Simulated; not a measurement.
Results of PBE-D4 (plane waves, PAW) for cubic perovskite CsHgCl3.

Run with plane-wave cutoff 520 eV, scalar-relativistic PAW data made under PBE.

Computed at the level's own relaxed cell.

Q: What does this level give for the equilibrium volume per atom and lattice constant a?

A: 
equilibrium volume per atom: 30.43 Å³/atom
lattice constant a: 5.338 Å

Measured, for comparison: equilibrium volume per atom 31.67 Å³/atom (temperature not stated, no zero-point or thermal correction; as tabulated in Moreira and Dias (2007), arXiv:cond-mat/0703451). Computed (rounded) less measured: equilibrium volume per atom -3.9 %.

Note: the relaxation could not lower the start's symmetry, so the cell can be a saddle point above a distorted one; the volume lies 6 % below that of the published cell.

Spin–orbit coupling is not included; it can shift volumes and moduli of such heavy elements.

Cost on a shared machine: about 4 core-minutes (a rough figure).

The program is a first-principles code.
